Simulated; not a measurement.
A computed series for SrTiO3: response to strain

Take SrTiO3 in the cubic perovskite structure (space group Pm-3m, No. 221; a = 3.936 Å) as the base. Axes: x, y, z lie along the cube axes.

Strains are applied to the cell and any free atomic positions relax; under biaxial strain the out-of-plane vector relaxes too.

Calculations: PBE (PAW, spin-orbit coupling left out).

```csv
"biaxial strain, plane normal [001], relaxed out of plane (%)",out-of-plane strain (%)
0,0.00
0.6,-0.37
1.2,-0.72
1.8,?
2.4,-1.39
3,-1.70
```

Fit ε⊥ = −νε + γε² (strains in %) to the rows shown and predict the withheld row.

Least squares on the printed values gives ν = 0.63 (the biaxial Poisson response) and γ = 0.019 (largest residual 0.00 %); this predicts -1.06 %, and the run gives -1.06 %, in agreement.

Stability against distortions was not tested. The final runs are not spin-polarised. Many cubic perovskites are stable only at high temperature; tilts and polar distortions were not tested.
